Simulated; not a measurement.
Start from ZnO in the wurtzite structure (space group P6_3mc, No. 186; a = 3.279 Å, c = 5.294 Å). Axes: x lies along a and z along c of the hexagonal cell.

Calculations: PBE (PAW, spin-orbit coupling left out).

Before the change:

The pressure comes out as 0.0 kbar and the band gap comes out as 0.74 eV.

The change: compressive biaxial strain of 1.80 % in the plane normal to [001], as in epitaxy on a mismatched substrate; the out-of-plane cell vector and the atoms relax.

Problem. What does the calculation give for the out-of-plane strain after the change?

Solution. The out-of-plane strain comes out as +1.63 %.

Problem. Estimate the effect on the pressure.

Solution. The pressure (mean of the normal stresses, compression positive) goes from zero to 26.0 kbar.

Problem. What happens to the band gap?

Solution. The band gap decreases by 0.02 eV (0.74 eV → 0.72 eV).

Stability against distortions was not tested.
